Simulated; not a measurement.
## Antifluorite Na2S

All values below come from rVV10 (PAW).

Settings: plane-wave cutoff 500 eV, 8×8×8 k mesh, gaussian smearing 0.02 eV, scalar-relativistic PAW data made under PBE.

Cell (relaxed at this level):

```cif
data_Na8S4
_chemical_formula_sum 'Na8 S4'
_space_group_name_H-M_alt 'Fm-3m'
_space_group_IT_number 225
_space_group_name_Hall '-F 4 2 3'
_cell_length_a 6.52518
_cell_length_b 6.52518
_cell_length_c 6.52518
_cell_angle_alpha 90.000
_cell_angle_beta 90.000
_cell_angle_gamma 90.000
loop_
_atom_site_label
_atom_site_type_symbol
_atom_site_symmetry_multiplicity
_atom_site_Wyckoff_symbol
_atom_site_fract_x
_atom_site_fract_y
_atom_site_fract_z
_atom_site_occupancy
Na1 Na 8 c 0.25000 0.25000 0.25000 1
S1 S 4 a 0.00000 0.00000 0.00000 1
```
(The calculation used a cell of 3 atoms; values per cell refer to that cell.)

| Quantity | Result |
|---|---|
| band gap | 2.29 eV (on the SCF k mesh) |
